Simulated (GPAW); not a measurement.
Worked example: self-consistent single point of InCuS₂ (I-42d, 8 atoms in the cell) in GPAW.

Level of theory: PBEsol, GPAW PAW datasets PBEsol (made by gpaw-setup) (plane waves; GPAW).

```
InCuS2
1.0
   -2.81182     2.81182     5.66711
    2.81182    -2.81182     5.66711
    2.81182     2.81182    -5.66711
In Cu S
2 2 4
Direct
  0.50000   0.50000   0.00000
  0.25000   0.75000   0.50000
  0.75000   0.25000   0.50000
  0.00000   0.00000   0.00000
  0.87500   0.90380   0.52880
  0.09620   0.62500   0.97120
  0.37500   0.34620   0.47120
  0.65380   0.12500   0.02880
```

Reference input (self-consistent single point, DFT PBE, plane waves, GPAW PAW datasets PBE (gpaw-data 1.0.1)): mode = pw; ecut = 800 eV; xc = PBE; kpts = 4 4 4; mesh shift (steps) = 0 0 0; occupations.name = methfessel-paxton; occupations.width = 0.136 eV; occupations.order = 0; nbands = -12; convergence.density = 1e-05 e/electron; symmetry.symmorphic = false; symmetry.tolerance = 0.0005. This run's input differs from it in these lines:

```diff
@@ -19,3 +19,3 @@
 calc = GPAW(mode={'name': 'pw', 'ecut': 800},
-            xc='PBE',
+            xc='PBEsol',
             kpts={'size': (4, 4, 4), 'gamma': True},
```

Its files differ too (potentials: GPAW PAW datasets PBEsol (made by gpaw-setup)).

Log, with long lists cut:

```
     iter     time        total  log10-change:
                         energy   eigst   dens
iter:   1 --:--:--   -38.308317
iter:   2 --:--:--   -37.743902   -1.17  -1.25
iter:   3 --:--:--   -36.671860   -1.17  -1.27
iter:   4 --:--:--   -36.427454   -1.94  -1.39
iter:   5 --:--:--   -36.511515   -1.55  -1.53
iter:   6 --:--:--   -36.403980   -2.87  -1.73
iter:   7 --:--:--   -36.290615   -2.14  -2.19
iter:   8 --:--:--   -36.292280   -3.68  -2.55
iter:   9 --:--:--   -36.288242c  -3.47  -2.71
iter:  10 --:--:--   -36.288173c  -3.93  -3.14
iter:  11 --:--:--   -36.288066c  -5.45  -3.16
iter:  12 --:--:--   -36.289613c  -3.74  -3.19
iter:  13 --:--:--   -36.287892c  -3.93  -3.23
   [... 3 lines left out ...]
iter:  17 --:--:--   -36.287904c  -5.74  -4.03
iter:  18 --:--:--   -36.287899c  -6.21  -4.17
iter:  19 --:--:--   -36.287906c  -6.30  -4.19
iter:  20 --:--:--   -36.287899c  -6.53  -4.29
iter:  21 --:--:--   -36.287899c  -8.39c -4.59
iter:  22 --:--:--   -36.287898c  -7.36  -4.72
iter:  23 --:--:--   -36.287898c  -8.70c -5.39c
Converged after 23 iterations.

Dipole moment: (3.262584, -3.262584, 0.000000) |e|*Ang

Energy contributions relative to reference atoms: (reference = -453134.976745)

Kinetic:        +19.971470
Potential:      -25.146549
External:        +0.000000
XC:             -31.919484
Entropy (-ST):   -0.004411
Local:           +0.808870
SIC:             +0.000000
--------------------------
Free energy:    -36.290104
Extrapolated:   -36.287898

Showing only first 2 kpts
 Kpt  Band  Eigenvalues  Occupancy
  0    34      4.75457    1.51680
  0    35      4.75457    1.51680
  0    36      4.77737    1.35736
  0    37      6.79829    0.00000

  1    34      4.31263    2.00000
  1    35      4.63644    1.94634
  1    36      6.07267    0.00000
  1    37      6.84880    0.00000

Fermi level: 4.82200

No gap
   [... lines left out ...]
  2 Cu    0.00000    0.00000    0.00000
  3 Cu    0.00000    0.00000    0.00000
  4 S    -0.02933    0.00000   -0.00000
  5 S     0.00000    0.02933    0.00000
  6 S     0.02933    0.00000   -0.00000
  7 S     0.00000   -0.02933    0.00000

Stress tensor:
     0.029222     0.000000    -0.000000
     0.000000     0.029222    -0.000000
    -0.000000    -0.000000     0.029465
Stress (GPa, Voigt): [ 4.6819  4.6819  4.7208 -0.     -0.      0.    ]
```

The run converged in 23 iterations. GPAW prints stress with tension positive. Against the reference run the pressure goes from -1.52 to -4.69 GPa and the largest force goes from 0.074 to 0.029 eV/Å.

The starting cell comes from a database of computed structures (which also holds hypothetical and non-ambient phases and stackings), without a prior relaxation at this level. Its lattice was rescaled by a random factor within 2.5 % of one. Spin polarisation is off. With a pressure of about -5 GPa the cell is away from its equilibrium volume at this level. The run gives no clean gap (levels at the Fermi energy touch, overlap or are partly filled at this smearing), which alone does not show that the compound is a metal.

Cost on one core of a shared machine: roughly 7 min.
